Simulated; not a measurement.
Structure of amorphous Si22O45 on fcc Al (111) (periodic cell): The frame is taken from a snapshot of dynamics held at 600 K (mean kinetic temperature of the stretch 735 K), run with the CHGNet potential and a short-range wall. O atoms were pushed apart under 1.9 Å during the dynamics, to hinder bonds among them. The film was packed at a set density and make-up, and crystal atoms are held in the hot stages. The stretch lasted under a few ps.

```xyz
115
Lattice="8.5743 0.0000 0.0000 0.0000 9.9007 0.0000 0.0000 0.0000 21.2034" Properties=species:S:1:pos:R:3 pbc="T T T"
Al     7.6558     2.2272    21.0139
Al     0.6985     4.7891     0.0142
Al     8.0214     7.2473    19.5371
Al     0.7995     9.7241     0.1706
Al     2.1749     2.3636     0.2266
Al     3.6978     4.6849     0.2112
Al     2.1090     7.2103     0.1058
Al     3.7300     9.7890     0.3657
Al     5.0880     2.1033    19.5747
Al     6.2845     4.7124     0.0569
Al     5.1296     7.2729    21.1699
Al     6.6710     9.7095    21.1740
Al     1.4290     0.8251     2.6336
Al     0.0000     3.3002     2.6336
Al     1.4290     5.7754     2.6336
Al     0.0000     8.2506     2.6336
Al     4.2871     0.8251     2.6336
Al     2.8581     3.3002     2.6336
Al     4.2871     5.7754     2.6336
Al     2.8581     8.2506     2.6336
Al     7.1452     0.8251     2.6336
Al     5.7162     3.3002     2.6336
Al     7.1452     5.7754     2.6336
Al     5.7162     8.2506     2.6336
Al     0.0000     0.0000     4.9673
Al     1.4290     2.4752     4.9673
Al     0.0000     4.9504     4.9673
Al     1.4290     7.4256     4.9673
Al     2.8581     0.0000     4.9673
Al     4.2871     2.4752     4.9673
Al     2.8581     4.9504     4.9673
Al     4.2871     7.4256     4.9673
Al     5.7162     0.0000     4.9673
Al     7.1452     2.4752     4.9673
Al     5.7162     4.9504     4.9673
Al     7.1452     7.4256     4.9673
Al     0.8846     1.6337     9.3137
Al     2.0311     3.9660     7.3207
Al     0.9803     6.6056     7.2988
Al     2.0697     8.9395     9.2715
Al     3.1944     1.5337     7.2725
Al     5.2668     4.0720     7.3109
Al     3.8390     6.5944     8.5092
Al     4.8284     8.8230     7.9854
Al     6.3623     1.7068     8.2902
Al     7.9123     4.1536     8.7982
Al     6.8548     6.5256     9.2370
Al     7.8362     9.2297     7.5284
Si     5.1333     4.9134    12.6949
Si     1.0858     9.1313    16.4919
Si     8.3018     6.5248    13.0545
Si     4.5167     5.8536    14.6774
Si     1.5416     1.7240    11.7415
Si     0.9324     8.6559    12.5519
Si     6.3039     7.8883    11.7006
Si     7.3369     7.2768    15.0594
Si     7.2681     2.5120    14.7071
Si     6.6200     0.3985    15.4223
Si     0.4876     3.4860    17.0333
Si     3.6811     1.0986    15.7999
Si     3.6959     1.9528    12.6754
Si     8.5574     6.3097    16.8733
Si     2.5456     6.6968    11.4423
Si     8.4494     0.5366    17.8818
Si     1.2543     5.8231    14.7276
Si     2.9135     7.2378    13.9989
Si     0.2985     4.6534    11.7032
Si     4.4723     0.0192    11.4963
Si     4.7925     6.3796    10.7667
Si     3.6921     3.8426    17.1222
O      7.9377     4.0465    20.2674
O      1.6566     5.3128    10.9870
O      3.7227     4.8184     7.9926
O      0.6850     9.8347     8.5967
O      4.9495     9.0238    20.5795
O      3.3006     1.8805    14.3191
O      0.5754     3.0900    12.2177
O      1.9660     2.5203     8.0936
O      2.2096     8.7598    13.6780
O      2.0370     7.1802     8.5874
O      4.1584     3.6135    12.3125
O      7.8823     4.6582    10.4355
O      1.8796     8.2489    11.0485
O      6.5029     6.4438    20.5422
O      6.9573     0.6260    16.9427
O      0.0582     2.9197    15.4698
O      3.4400     9.8943     8.1938
O      0.6840     6.3442    20.3662
O      4.2231     4.6342    15.8264
O      7.4822     7.4584    10.6467
O      6.4498     2.8680     6.6916
O      0.6362     0.3159    12.1886
O      4.8708     3.7237    20.4827
O      3.6210     1.2808    20.5890
O      7.3086     8.9953    14.7441
O      6.5895     1.3181    20.0209
O      0.0763     2.3375    17.9615
O      0.6273     1.3705    20.6991
O      7.9259     2.3643     8.7055
O      8.0663     4.7321    17.1808
O      4.9609     0.1070    15.3410
O      7.8578     7.5148     8.1271
O      4.1355     2.1951    16.8112
O      3.5662     6.4090    20.5481
O      2.1503     3.9232    20.4924
O      6.4397     5.1279     8.2757
O      4.6351     2.2243     7.9417
O      8.0326     8.7077    20.4871
O      2.0190     3.9372    17.1899
O      6.0146     9.6146    11.5408
O      6.3142     9.6923     8.3281
O      2.3555     0.3136    16.2584
O      0.7687     4.9567     8.2716
O      5.7267     6.8248    15.3932
O      2.3764     8.8309    20.9495
```

Method: PBE, scalar-relativistic without spin-orbit coupling (plane waves to 420 eV, PAW). Sampling: a 2×2×1 Γ-centred mesh; Fermi-Dirac width 0.1 eV; no spin polarisation.

Problem. What static pressure (without the ions' kinetic part) does the frame have on this sampling and cutoff?

Solution. 1.05 GPa

Problem. Give the DFT forces beside those of the CHGNet potential, and the mean absolute difference of the components.

Solution. 
```tsv
atom	Fx	Fy	Fz	Fx CHGNet	Fy CHGNet	Fz CHGNet
Al1	2.14	2.72	0.94	0.94	2.15	0.67
Al2	-0.11	-0.50	-0.41	-0.06	-0.34	0.00
Al3	-0.87	-1.76	-0.53	-0.78	-0.83	-1.01
Al4	0.16	-2.11	0.78	-0.04	-1.70	0.81
Al5	0.26	-1.09	-1.22	0.18	-0.47	-0.66
Al6	-1.86	0.49	-1.14	-0.72	0.27	-0.20
Al7	-0.32	-3.21	-0.02	-0.44	-1.94	0.42
Al8	0.05	-0.44	0.40	0.27	-0.36	1.21
Al9	-3.10	1.48	0.71	-1.71	0.58	0.52
Al10	1.86	-0.04	-0.85	1.24	-0.19	-0.55
Al11	-1.75	0.30	0.22	-0.83	0.52	0.50
Al12	-1.63	-0.67	0.07	-0.95	-0.19	0.06
Al13	-0.05	0.07	0.16	0.01	-0.06	0.18
Al14	-0.03	-0.02	-0.46	-0.04	0.03	0.03
Al15	-0.01	0.17	-0.37	-0.08	-0.03	-0.14
Al16	0.08	-0.07	0.06	-0.02	-0.02	0.15
Al17	0.42	0.33	0.90	0.11	0.19	0.44
Al18	0.16	0.13	0.40	0.06	-0.01	0.14
Al19	0.17	0.03	-0.21	0.04	-0.04	0.01
Al20	-0.05	-0.40	0.53	0.01	-0.12	0.23
Al21	-0.07	0.21	-0.87	-0.10	-0.07	-0.20
Al22	0.22	-0.20	-0.08	0.03	-0.01	0.16
Al23	0.16	-0.09	-0.28	-0.03	-0.06	-0.03
Al24	0.02	-0.13	-0.23	-0.01	-0.11	-0.15
Al25	-0.09	0.09	0.41	-0.06	0.01	0.27
Al26	-0.31	-0.04	-0.32	-0.13	0.03	-0.11
Al27	-0.13	0.00	-0.41	-0.01	0.05	-0.18
Al28	0.21	0.18	-0.57	0.15	0.18	-0.35
Al29	-0.10	-0.18	-0.32	-0.02	0.08	-0.02
Al30	-0.02	0.12	-0.68	-0.38	-0.06	-0.52
Al31	0.14	0.22	-0.30	0.00	0.04	-0.17
Al32	0.16	0.02	0.30	0.05	0.03	0.08
Al33	-0.25	-0.13	-0.20	-0.05	-0.16	-0.20
Al34	-0.04	0.15	0.73	-0.06	0.06	0.48
Al35	-0.06	0.77	-1.31	-0.11	0.56	-0.72
Al36	-0.19	-0.06	0.02	-0.07	-0.08	-0.11
Al37	0.60	-0.32	-0.53	0.29	-0.22	0.08
Al38	0.65	4.09	-0.68	0.27	3.32	-1.05
Al39	-2.15	-0.22	1.15	-1.32	-0.50	1.09
Al40	0.81	-1.03	-0.44	0.43	-0.43	-0.14
Al41	0.41	-1.19	-0.24	0.22	-0.98	-0.75
Al42	-1.63	-0.09	0.41	-0.78	-0.29	0.51
Al43	-0.95	-1.35	-0.35	-0.45	-0.88	-0.18
Al44	-0.41	-0.21	-1.02	-0.07	-0.40	-0.46
Al45	-2.22	-0.89	-2.67	-1.32	-0.25	-1.06
Al46	-0.44	-0.05	-0.55	-0.40	-0.28	-0.14
Al47	0.31	1.76	1.12	0.30	0.84	0.64
Al48	1.32	-1.52	-0.20	0.66	-0.74	-0.25
Si49	0.18	-0.94	-0.96	0.17	-0.55	-1.30
Si50	1.40	-0.77	-1.18	0.82	0.26	0.04
Si51	-0.66	0.61	-0.15	0.15	-0.27	1.05
Si52	1.71	-0.07	2.27	1.10	-0.24	1.31
Si53	-1.63	0.20	-0.70	-1.16	0.15	0.17
Si54	1.09	-0.07	-0.01	0.98	0.26	0.07
Si55	0.54	0.41	0.50	0.00	0.59	0.13
Si56	-1.67	0.50	0.72	-1.24	0.54	0.03
Si57	-0.48	1.67	-1.49	-0.19	0.55	-0.66
Si58	-1.89	-1.04	-1.45	-1.39	0.20	-1.50
Si59	0.19	0.61	-2.75	0.05	0.47	-3.05
Si60	0.39	-1.10	-4.75	-0.06	-1.51	-3.68
Si61	0.10	1.57	1.37	-0.17	0.98	0.81
Si62	0.11	1.30	-0.02	0.24	0.95	0.08
Si63	0.76	-1.39	0.99	0.67	-0.44	1.14
Si64	-1.92	3.21	0.05	-1.13	1.62	-0.77
Si65	-0.08	-0.07	1.17	-0.43	0.37	-0.09
Si66	-1.72	0.41	-1.98	-1.21	0.32	-1.10
Si67	0.76	0.26	0.43	0.64	-0.23	-0.04
Si68	-3.20	0.96	-0.63	-1.93	0.87	0.07
Si69	-0.60	-0.09	1.04	-0.72	-0.02	0.70
Si70	0.25	-1.32	1.96	0.00	-0.42	0.13
O71	-2.26	-1.59	2.21	-1.37	-1.04	1.31
O72	1.03	1.09	0.79	0.66	0.93	0.51
O73	-0.56	0.70	-0.31	-0.37	0.23	-0.07
O74	0.05	0.78	0.74	-0.10	0.21	0.19
O75	3.10	-1.50	0.24	2.00	-1.24	-0.25
O76	0.41	-0.42	0.27	0.44	-0.44	0.14
O77	0.19	0.24	-0.09	0.26	0.32	-0.17
O78	-0.79	-3.37	2.23	-0.50	-2.54	1.86
O79	-0.22	0.36	0.05	-0.12	-0.60	-0.17
O80	1.93	1.66	0.45	0.88	1.03	0.22
O81	-0.19	-1.74	0.32	-0.06	-1.17	0.29
O82	-1.50	-0.28	-0.27	-1.21	0.27	0.02
O83	-0.87	-0.33	-0.40	-0.61	-0.62	-0.62
O84	0.77	-0.40	-1.25	0.54	-0.72	-0.82
O85	1.31	-0.18	3.53	1.02	-0.35	2.72
O86	0.75	-0.22	0.60	0.65	0.01	0.36
O87	-1.76	-1.04	0.85	-1.01	-0.41	0.52
O88	1.90	1.07	0.80	1.12	0.54	0.25
O89	0.29	1.58	-1.52	-0.12	0.36	-0.40
O90	0.18	0.07	-0.58	-0.11	0.61	-0.37
O91	2.15	-0.86	0.14	1.72	-0.51	0.06
O92	-0.08	1.12	0.20	0.03	0.89	-0.22
O93	2.10	0.01	0.06	1.07	0.08	-0.54
O94	-0.24	3.25	-1.18	-0.20	2.40	-1.11
O95	0.60	-1.78	-0.15	0.31	-1.62	0.33
O96	-1.18	-0.78	-0.72	-0.67	-0.79	-0.22
O97	-0.59	-4.63	2.29	-0.46	-4.10	2.36
O98	1.23	2.01	-0.52	1.01	1.37	-0.60
O99	-0.24	0.20	1.35	0.04	0.09	0.33
O100	-0.63	1.23	0.57	-0.77	1.27	0.62
O101	-0.16	0.67	0.63	-0.25	0.64	0.62
O102	0.86	-0.81	-1.50	0.55	-0.44	-0.76
O103	0.27	1.53	1.47	0.02	2.10	1.58
O104	0.69	-0.08	1.27	0.36	-0.02	0.18
O105	0.39	-0.07	1.69	0.36	-0.21	0.61
O106	0.75	-2.02	-0.33	0.35	-1.23	-0.37
O107	1.95	1.18	2.03	0.96	0.77	1.32
O108	-0.05	1.76	0.67	0.04	1.18	0.38
O109	1.03	-0.05	-0.44	1.28	-0.19	-0.04
O110	3.07	-1.54	0.55	2.18	-1.35	-0.09
O111	0.39	2.72	0.39	0.36	1.82	0.26
O112	-0.37	-0.95	0.63	-0.02	-0.44	0.24
O113	0.83	-0.05	-2.19	0.95	0.14	-1.56
O114	0.43	-0.55	-0.87	0.59	0.02	-0.54
O115	-2.07	1.87	-1.01	-1.21	1.18	-1.21
```
(forces in eV/Å)
Mean absolute difference 0.386 eV/Å against an r.m.s. DFT component of 1.18 eV/Å.
